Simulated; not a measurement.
zinc blende BN; conventional cell a = 3.606 Å, b = 3.606 Å, c = 3.606 Å, α = 90.00°, β = 90.00°, γ = 90.00°.

Dynamical quadrupoles are not included in the interpolation of the phonons between the solved wave vectors.

### Question
By how much do the lattice constants and the volume change from 300 K to 750 K (quasi-harmonic approximation, PBEsol), and how far does the bulk modulus soften?

### Answer
a by 0.17 %, the volume by 0.51 %; B_T goes from 375 to 366 GPa. The crystal is held in this phase throughout; melting and phase transitions are not modelled.

The PAW data sets were generated under PBE and serve the other functionals too.
